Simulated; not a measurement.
Start of a relaxation of SnO2-1T on SnO2-1T:

```yaml
crystal:
  lattice:
    - [3.21538, 0.00000, 0.00000]
    - [-1.60769, 2.78460, 0.00000]
    - [0.00000, 0.00000, 25.95600]
  atoms:
    - { symbol: O, position: [0.66667, 0.33333, 0.34674] }
    - { symbol: Sn, position: [0.00000, 0.00000, 0.39351] }
    - { symbol: O, position: [0.33333, 0.66667, 0.44028] }
    - { symbol: O, position: [0.33333, 0.66667, 0.55971] }
    - { symbol: Sn, position: [0.66667, 0.33333, 0.60648] }
    - { symbol: O, position: [0.00000, 0.00000, 0.65324] }
```

These are PBE+D3(BJ) (plane waves to 420 eV, PAW) values and carry that method's errors. Scalar-relativistic, without spin–orbit coupling. Its k-point mesh 12×12×1, Fermi–Dirac width 0.01 eV. A dipole correction is on.

Held fixed: the whole cell; free forces relaxed under 0.012 eV/Å.

Q: What does it relax into, and how much energy is released?

A: The energy falls by 0.979 eV, and the end has space group P-3m1, which the start had and the run cannot lower; the largest move of an atom within the cell is 0.373 Å (O1).

```yaml
crystal:
  lattice:
    - [3.21538, 0.00000, 0.00000]
    - [-1.60769, 2.78460, 0.00000]
    - [0.00000, 0.00000, 25.95600]
  atoms:
    - { symbol: O, position: [0.66667, 0.33333, 0.36110] }
    - { symbol: Sn, position: [0.00000, 0.00000, 0.40022] }
    - { symbol: O, position: [0.33333, 0.66667, 0.43927] }
    - { symbol: O, position: [0.33333, 0.66667, 0.56071] }
    - { symbol: Sn, position: [0.66667, 0.33333, 0.59977] }
    - { symbol: O, position: [0.00000, 0.00000, 0.63889] }
```
